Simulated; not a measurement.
Take ZnCu$_{2}$GeS$_{4}$ (space group I-4, No. 82; a = 5.267 Å, c = 10.485 Å) as the base.

It is then changed as follows: an isotropic linear strain of −5.75 %; the atoms relax in the strained cell.

Levels (PAW, earlier PAW set): PBEsol (420 eV, without spin-orbit coupling); PBEsol+SOC (420 eV, with spin-orbit coupling).

The geometry is relaxed with PBEsol.

| Item | Result |
|---|---|
| PBEsol band gap | 1.29 eV |
| PBEsol hole mass | 0.22 mₑ along c, 0.57 mₑ across (at Γ) |
| PBEsol gap character | indirect, Γ → X |
| PBEsol valence-band top at Γ | 0.00, -0.05, -0.05 eV |

With PBEsol+SOC at the same geometry, the band gap remains 1.29 eV; the hole mass remains 0.22 mₑ along c, 0.57 mₑ across (at Γ); the gap character is still indirect, Γ → X; the valence-band top at Γ (three highest Kramers pairs, from the VBM) goes from 0.00, -0.05, -0.05 eV to 0.00, -0.05, -0.06 eV.

Single points use the geometry relaxed with PBEsol. The spin-orbit shifts are approximate. Effective masses come from finite differences of ±0.01 Å⁻¹. Whether these cells are dynamically stable was not tested. The runs without spin-orbit coupling are not spin-polarised.
